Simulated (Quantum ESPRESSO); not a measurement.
Checking a run of Quantum ESPRESSO on Ge5P6O25 (R-3, 36 atoms in the cell). The aim is a self-consistent single point with DFT, PBEsol, plane waves, PseudoDojo standard norm-conserving (PBESOL) pseudopotentials.

This input was run:

```fortran
&CONTROL
    calculation = 'scf'
    prefix = 'ge5p6o25'
    outdir = './tmp'
    pseudo_dir = './'
    tprnfor = .true.
    tstress = .true.
/
&SYSTEM
    ibrav = 0
    nat = 36
    ntyp = 3
    ecutwfc = 42
    occupations = 'fixed'
    nbnd = 133
/
&ELECTRONS
    conv_thr = 1.0d-10
    mixing_beta = 0.7
/
ATOMIC_SPECIES
Ge    72.6300  Ge.upf
P     30.9738  P.upf
O     15.9990  O.upf
CELL_PARAMETERS {bohr}
   7.5714142636     4.3713580632    15.7108485186
  -7.5714142636     4.3713580632    15.7108485186
   0.0000000000    -8.7427161265    15.7108485186
ATOMIC_POSITIONS {crystal}
Ge    0.4317500000    0.4317500000    0.4317500000
Ge    0.5682500000    0.5682500000    0.5682500000
Ge    0.1767670000    0.1767670000    0.1767670000
Ge    0.8232330000    0.8232330000    0.8232330000
Ge    0.0000000000    0.0000000000    0.0000000000
P     0.3805700000    0.0684400000    0.8245200000
P     0.6194300000    0.9315600000    0.1754800000
P     0.8245200000    0.3805700000    0.0684400000
P     0.1754800000    0.6194300000    0.9315600000
P     0.0684400000    0.8245200000    0.3805700000
P     0.9315600000    0.1754800000    0.6194300000
O     0.5669400000    0.9067900000    0.8656500000
O     0.4330600000    0.0932100000    0.1343500000
O     0.8656500000    0.5669400000    0.9067900000
O     0.1343500000    0.4330600000    0.0932100000
O     0.9067900000    0.8656500000    0.5669400000
O     0.0932100000    0.1343500000    0.4330600000
O     0.4359900000    0.1900200000    0.5926200000
O     0.5640100000    0.8099800000    0.4073800000
O     0.5926200000    0.4359900000    0.1900200000
O     0.4073800000    0.5640100000    0.8099800000
O     0.1900200000    0.5926200000    0.4359900000
O     0.8099800000    0.4073800000    0.5640100000
O     0.5000000000    0.5000000000    0.5000000000
O     0.0882500000    0.7338100000    0.7782000000
O     0.9117500000    0.2661900000    0.2218000000
O     0.7782000000    0.0882500000    0.7338100000
O     0.2218000000    0.9117500000    0.2661900000
O     0.7338100000    0.7782000000    0.0882500000
O     0.2661900000    0.2218000000    0.9117500000
O     0.1006100000    0.7389400000    0.0357500000
O     0.8993900000    0.2610600000    0.9642500000
O     0.0357500000    0.1006100000    0.7389400000
O     0.9642500000    0.8993900000    0.2610600000
O     0.7389400000    0.0357500000    0.1006100000
O     0.2610600000    0.9642500000    0.8993900000
K_POINTS {automatic}
2 2 2  0 0 0
```

The program printed (abridged):

```
     Message from routine setup:
     using ibrav=0 with symmetry is DISCOURAGED, use correct ibrav instead
     G-vector sticks info
     --------------------
     sticks:   dense  smooth     PW     G-vecs:    dense   smooth      PW
   [... lines left out ...]
         6        P      tau(   6) = (   0.1314415  -0.2917619   1.1128302  )
   [... 25 lines left out ...]
        32        O      tau(  32) = (   0.2688081  -0.1867351   1.8565957  )
        33        O      tau(  33) = (  -0.0273133  -0.3261622   0.7648507  )
        34        O      tau(  34) = (   0.0273133   0.3261622   1.8565957  )
        35        O      tau(  35) = (   0.2961214   0.1394271   0.7648507  )
        36        O      tau(  36) = (  -0.2961214  -0.1394271   1.8565957  )

     number of k points=     4
                       cart. coord. in units 2pi/alat
        k(    1) = (   0.0000000   0.0000000   0.0000000), wk =   0.2500000
        k(    2) = (   0.0000000   0.6855076  -0.1907344), wk =   0.7500000
        k(    3) = (   0.5936670   0.3427538  -0.3814688), wk =   0.7500000
        k(    4) = (   0.0000000   0.0000000  -0.5722032), wk =   0.2500000

     Dense  grid:   114725 G-vectors     FFT dimensions: (  75,  75,  75)

     Initial potential from superposition of free atoms

     starting charge     249.9953, renormalised to     250.0000

     negative rho (up, down):  1.508E-04 0.000E+00
     Self-consistent Calculation

     iteration #  1     ecut=    42.00 Ry     beta= 0.70

     negative rho (up, down):  4.371E-05 0.000E+00

     total energy              =   -1785.08747551 Ry
     estimated scf accuracy    <       7.54518256 Ry

     iteration #  2     ecut=    42.00 Ry     beta= 0.70

     negative rho (up, down):  2.421E-05 0.000E+00

     total energy              =   -1787.25120506 Ry
     estimated scf accuracy    <       3.34018920 Ry

     iteration #  3     ecut=    42.00 Ry     beta= 0.70

     negative rho (up, down):  4.813E-06 0.000E+00

     total energy              =   -1787.84431003 Ry
     estimated scf accuracy    <       0.06046793 Ry

   [... 9 blocks of this kind left out ...]

     iteration # 13     ecut=    42.00 Ry     beta= 0.70

     total energy              =   -1787.87413781 Ry
     estimated scf accuracy    <          5.3E-10 Ry

     iteration # 14     ecut=    42.00 Ry     beta= 0.70
     End of self-consistent calculation

     highest occupied, lowest unoccupied level (ev):     3.6674    7.1636

!    total energy              =   -1787.87413781 Ry
     estimated scf accuracy    <          1.0E-11 Ry

     convergence has been achieved in  14 iterations

     Forces acting on atoms (cartesian axes, Ry/au):

     atom    1 type  1   force =     0.00000000   -0.00000000    0.01258005
     atom    2 type  1   force =    -0.00000000    0.00000000   -0.01258005
     atom    3 type  1   force =     0.00000000    0.00000000   -0.02337394
     atom    4 type  1   force =     0.00000000    0.00000000    0.02337394
     atom    5 type  1   force =    -0.00000000    0.00000000    0.00000000
   [... 27 lines left out ...]
   [... lines left out ...]

     Total force =     0.150586     Total SCF correction =     0.000009

          total   stress  (Ry/bohr**3)                   (kbar)     P=    -2539.78
  -0.01722570   0.00000000  -0.00000000        -2533.99        0.00       -0.00
   0.00000000  -0.01722570  -0.00000000            0.00    -2533.99       -0.00
   0.00000000  -0.00000000  -0.01734390            0.00       -0.00    -2551.38

   JOB DONE.
```

Is this run sound? If not, what is wrong?

The run is not sound. The fault is an energy in the wrong unit. A bare number is read in the key's own unit, and eV, Ry (13.6 eV) and Ha (27.2 eV) lie far apart, so the setting ends up far from the one that was meant. To fix it, convert the value to the unit that the key expects. The run converged in 14 iterations without an error; against the sound input the free energy goes up by 4.80 eV/atom, the pressure goes from 2.36 to -254.0 GPa, the largest force goes from 0.422 to 0.809 eV/Å and the gap on the mesh goes from 3.923 to 3.496 eV.

An input that runs soundly differs in these lines (not the only fix; some lines may just follow from the change or write a value another way):
```diff
-    ecutwfc = 42
+    ecutwfc = 85
```

With that input, the run converged in 14 iterations: free energy E − TS -24498.1342 eV; top of the valence band (on the code's own zero) 3.54 eV; gap on the k-point mesh 3.92 eV; pressure 2.36 GPa; largest force (vector length) 0.422 eV/Å (DFT, PBEsol, plane waves, PseudoDojo standard norm-conserving (PBESOL) pseudopotentials).

On the sound input: the starting cell comes from a database of computed structures (which also holds hypothetical and non-ambient phases and stackings), without a prior relaxation at this level.
